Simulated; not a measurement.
# One-dimensional Co body, 11 atoms a period

Level of theory: PBE (plane waves to 420 eV, PAW). Mesh 1×1×8. Collinear spin, started with parallel moments, and moments remain. Isolated but for its images some 11 Å away. A hypothetical model. It keeps the symmetry and period of its start, so it need not be a minimum against all distortions. Pairing along the axis, which can open a gap, is among the distortions not tried. No Hubbard term is applied. Fermi–Dirac width 0.05 eV. Buckling under compression is shut out by symmetry and the short period.

```
Quantity                                                       Result
-----------------------------------------------  --------------------
period along the axis (11 atoms)                              8.473 Å
largest distance between nuclei across the axis                2.36 Å
net spin moment                                     21.96 μB a period
PBE gap                                          none (under 0.01 eV)
work function (PBE)                                           4.41 eV
axial stiffness dF/dε                                           38 nN
```

```
CELL_PARAMETERS angstrom
     13.50000     0.00000     0.00000
      0.00000    14.00000     0.00000
      0.00000     0.00000     8.47288
ATOMIC_POSITIONS crystal
  Co 0.58647 0.50000 0.00000
  Co 0.44022 0.56440 0.09091
  Co 0.48551 0.41565 0.18182
  Co 0.57244 0.54607 0.27273
  Co 0.41330 0.52401 0.36364
  Co 0.53481 0.42248 0.45455
  Co 0.53481 0.57752 0.54545
  Co 0.41330 0.47599 0.63636
  Co 0.57244 0.45393 0.72727
  Co 0.48551 0.58435 0.81818
  Co 0.44022 0.43560 0.90909
```
